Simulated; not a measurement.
**Amorphous zirconia (Zr₃₀O₆₀)**

The cell was made by melting and quenching with the CHGNet potential and then relaxed with DFT. O atoms were pushed apart under 1.9 Å during the dynamics, to hinder bonds among them. The hot cell started wider than the set density and was brought back towards it in steps. It is the lowest in DFT energy of 4 quenches. It is a model cell: composition and starting density were chosen by hand, and all elements were melted together. No dispersion term was used. It was annealed in between by ab initio MD, 161 steps of 2.0 fs from 1815 K.

Methods: PBE, scalar-relativistic without spin-orbit coupling; r2SCAN, scalar-relativistic without spin-orbit coupling; HSE06, scalar-relativistic without spin-orbit coupling. Geometry, pressure, stress and energy are those of the PBE run. Its sampling: a 2×2×2 Γ-centred mesh; Fermi-Dirac width 0.02 eV; no spin polarisation. Other functionals are single points at the zone centre (r2SCAN at 500 eV; exact exchange cut at the cell's faces), free to take moments where seeds were set. At PBE the levels at the filled edge of the gap are localised (band-tail or defect states).

```yaml
number_of_atoms_in_the_cell: 90
Density (held, not predicted): 5.17 g/cm³
volume_per_atom: 13.20 Å³
Pressure on a 2×2×2 Γ-centred mesh: -3.86 GPa
Largest force and stress component on that mesh (the relaxation ran on the zone centre alone): 0.04 eV/Å and 3.9 GPa
Energy relative to monoclinic ZrO2 (lowest mix at this level among the phases computed, not always the ambient ones): 0.150 eV/atom
Level gap on a 2×2×2 Γ-centred mesh (PBE): 3.59 eV
Level gap at the zone centre (PBE): 3.64 eV
Level gap at the zone centre (r2SCAN): 4.11 eV
Level gap at the zone centre (HSE06): 5.20 eV
```

Neighbours within Zr-Zr 3.41 Å, Zr-O 2.66 Å, O-O 1.58 Å count as bonded. Two cations that share two anions don't count as bonded, nor two that share one unless they lie closer than Zr-Zr 3.32 Å.

- Mean coordination of Zr by anions: 6.27 (4 with 5, 15 with 6, 10 with 7, 1 with 8)
- Mean coordination of O: 3.13 (6 with 2, 40 with 3, 14 with 4)
- Mean Zr-O bond: 2.166 Å (spread 0.115 Å, 188 counted)
- Bond angle at Zr: mean 102.5°, spread 29.0°

Its density started from a set value of 5.17 g/cm³. Cooling (nominally 120 K/ps over its main leg) ran many orders faster than in experiment, which tends to leave more defects and strain. One small periodic cell is one sample of the glass; other quenches scatter about these values. The volume was held where the preparation left it and the shape relaxed, at a PBE pressure of -3.9 GPa (tension). Stress components on the final sampling reach 3.9 GPa.
